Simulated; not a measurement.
For SiF₄ (I-43m, No. 217, 5 atoms in the cell), LDA (plane waves, PAW) gives:

```
Quantity                             Result
-----------------------------  ------------
lattice parameter a                 5.135 Å
bulk modulus B0                    13.9 GPa
cohesive energy                5.76 eV/atom
band gap at the measured cell       7.70 eV
```

### Question
What does r²SCAN (PAW) give for the same quantities?

### Answer

- lattice constant a: 5.367 Å (rises by 4.5 %)
- bulk modulus: 7.68 GPa (drops by 45 %)
- cohesive energy: 5.02 eV/atom (falls by 0.74 eV/atom)
- band gap at the measured cell: 8.92 eV (rises by 1.22 eV)

Changes are worked out from the printed values.

Unless a cell is named, each level is at its own relaxed cell (LDA 13.54, r²SCAN 15.46 Å³/atom).

Density-functional gaps are differences of (generalised) Kohn–Sham levels.

Caveats: the relaxation could not lower the start's symmetry, so the cell can be a saddle point above a distorted one (LDA, r²SCAN). The program's density-functional and Hartree–Fock values are scalar-relativistic unless marked +SOC, with PAW data made under PBE.
